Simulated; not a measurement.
H on the 1x1 (10-10) surface of wurtzite GaN (cut with top plane Ga + N), one in a 1x1 cell, energies for each (16.9 Å²). Energies are against ½ H2(g), without zero-point or thermal terms; each row is named by its start (#2, #3: further inequivalent places of a kind).

Host crystal: wurtzite GaN, with a band gap (PBE, scalar-relativistic without spin-orbit coupling).

The numbers are results of PBE (plane waves to 420 eV, PAW), not measurements.

Model: 17-atom slab, 9.3 Å thick at the start under the adsorbate (thin: gaps and levels are the slab's own), 6x4x1 mesh, Fermi-Dirac 0.01 eV, dipole correction, 8 atoms held, the rest relaxed; each run with such symmetry as its start has; spin-polarised, no spin-orbit, no U, no dispersion correction.

A negative adsorption energy means that the adsorbate is more stable on the surface than in its reference. Starts that drift may end in the same place. The starts top N and hollow beside Ga both end with H on N, at the same height and N-H distance but with different moments: top N ended in a higher electronic state, so their energies don't rank two sites. Runs that keep a mirror plane may stop at a saddle point. The starts top Ga #2 and bridge kept one and end alike, with H in a stretched contact 2.03 Å from the nearest Ga, neither a normal Ga-H bond nor a free atom. Heights count from the host atoms within 0.3 Å of the top one. Moments of ungapped slabs depend on the mesh.

```csv
starting site,E_ads (eV),height (Å),nearest host atom (Å),bonded to,change of the vacuum step (eV),lateral drift (Å),moment (μB)
top N,-0.46,0.88,N 1.03,N,-0.32,0.4,0.2
top Ga,0.74,1.50,Ga 1.56,Ga,0.63,0.6,1.0
top Ga #2,1.85,1.35,Ga 2.03,none within bonding distance,0.45,2.6,1.0
hollow Ga-Ga-N-N,0.74,1.50,Ga 1.56,Ga,0.63,2.0,1.0
hollow beside Ga,-0.50,0.88,N 1.03,N,-0.43,1.2,0.9
bridge Ga-Ga-Ga-N-N-N (span 3.3 Å),1.85,1.35,Ga 2.03,none within bonding distance,0.45,1.0,1.0
```
